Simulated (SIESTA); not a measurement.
Worked example: self-consistent single point of PbTe (I4mm, 2 atoms in the cell) in SIESTA.

Method of the run: SIESTA with GGA PBE, numerical atomic orbitals DZP, PseudoDojo PBE standard norm-conserving potentials (rewritten from UPF to PSML).

The change in words: lattice scaled by 0.98; kgrid.MonkhorstPack: 7 7 7 → 5 5 5. Reference geometry:
```
PbTe
1.0
    0.00000     3.22031     3.22031
    3.22031     0.00000     3.22031
    3.22031     3.22031     0.00000
Te Pb
1 1
Direct
  0.50776   0.50776   0.49224
  0.00000   0.00000   0.00000
```

Reference input (self-consistent single point, DFT, GGA PBE, numerical atomic orbitals DZP, PseudoDojo PBE standard norm-conserving potentials (rewritten from UPF to PSML)): XC.functional = GGA; XC.authors = PBE; potentials = PseudoDojo PBE standard; PAO.BasisSize = DZP; PAO.EnergyShift = 0.01 Ry; MeshCutoff = 400 Ry; kgrid.MonkhorstPack = 7 7 7; OccupationFunction = FD; ElectronicTemperature = 0.05 eV; MaxSCFIterations = 150; SCF.Mixer.Method = Broyden; SCF.Mixer.Weight = 0.2. This run's input differs from it in these lines:

```diff
@@ -12,5 +12,5 @@
 %block LatticeVectors
-     0.000000000    6.085503936    6.085503936
-     6.085503936    0.000000000    6.085503936
-     6.085503936    6.085503936    0.000000000
+     0.000000000    5.963794236    5.963794236
+     5.963794236    0.000000000    5.963794236
+     5.963794236    5.963794236    0.000000000
 %endblock LatticeVectors
@@ -28,5 +28,5 @@
 %block kgrid.MonkhorstPack
-    7   0   0  0.0
-    0   7   0  0.0
-    0   0   7  0.0
+    5   0   0  0.0
+    0   5   0  0.0
+    0   0   5  0.0
 %endblock kgrid.MonkhorstPack
```

Log, with long lists cut:

```
        iscf     Eharris(eV)        E_KS(eV)     FreeEng(eV)     dDmax    Ef(eV) dHmax(eV)
   scf:    1    -4753.463710    -4751.547064    -4751.547066  0.718673 -2.813726  3.243128
   scf:    2    -4751.770823    -4751.663647    -4751.663648  0.036905 -2.876011  2.210684
   scf:    3    -4751.823803    -4751.759761    -4751.759762  0.075030 -3.014270  0.635064
   scf:    4    -4751.767758    -4751.764725    -4751.764726  0.011639 -3.060423  0.033422
   scf:    5    -4751.764751    -4751.764740    -4751.764741  0.000643 -3.059463  0.016747
   scf:    6    -4751.764778    -4751.764760    -4751.764761  0.000545 -3.057576  0.006899
   scf:    7    -4751.764766    -4751.764763    -4751.764764  0.000316 -3.056560  0.001018
   scf:    8    -4751.764764    -4751.764763    -4751.764764  0.000044 -3.056360  0.000315
SCF Convergence by DM+H criterion
max |DM_out - DM_in|         :     0.0000444722
max |H_out - H_in|      (eV) :     0.0003152420
SCF cycle converged after 8 iterations

Using DM_out to compute the final energy and forces

siesta: E_KS(eV) =            -4751.7648

siesta: E_KS - E_eggbox =     -4751.7648

siesta: Atomic forces (eV/Ang):
     1    0.000001    0.000001   -0.098368
     2   -0.000001   -0.000001    0.096014
   Tot    0.000000    0.000000   -0.002355
   Max    0.098368
   Res    0.056117    sqrt( Sum f_i^2 / 3N )
   Max    0.098368    constrained

Stress tensor Voigt[x,y,z,yz,xz,xy] (kbar):      -66.96      -66.96      -68.73       -0.18       -0.18       -0.18
(Free)E + p*V (eV/cell)    -4749.1142
Target enthalpy (eV/cell)    -4751.7648

siesta: Program's energy decomposition (eV):
siesta: FreeEng =     -4751.764764

   [... lines left out ...]
siesta:    -0.041795   -0.000114   -0.000114
siesta:    -0.000114   -0.041795   -0.000114
siesta:    -0.000114   -0.000114   -0.042899

siesta: Cell volume =         62.863904 Ang**3

siesta: Pressure (static):
siesta:                Solid            Molecule  Units
siesta:           0.00045921          0.00047720  Ry/Bohr**3
siesta:           0.04216288          0.04381450  eV/Ang**3
siesta:          67.55238532         70.19856546  kBar
```

The run converged in 8 iterations. Against the reference run the free energy rises by 60.5 meV/atom, the pressure goes from 3.07 to 6.76 GPa, the largest force goes from 0.079 to 0.098 eV/Å and the gap on the mesh goes from 1.103 to 1.267 eV.

The starting cell has typed, rounded lattice constants, without a prior relaxation at this level. Its lattice was rescaled by up to half a per cent. One atom was moved a little off its site on purpose. For this run, on top of that: lattice scaled by 0.98. Spin-orbit coupling is off. Values carry the incompleteness of an atom-centred basis. With a pressure of about 7 GPa the cell is away from its equilibrium volume at this level. Another mesh or the band path of this cell gives a smaller gap, so this value is not converged in the mesh. Neither the 7 7 7 nor the 5 5 5 mesh holds the L point, where rock-salt PbTe has its band edges, so the rise in the gap between the two runs doesn't show what compression does to the true gap.
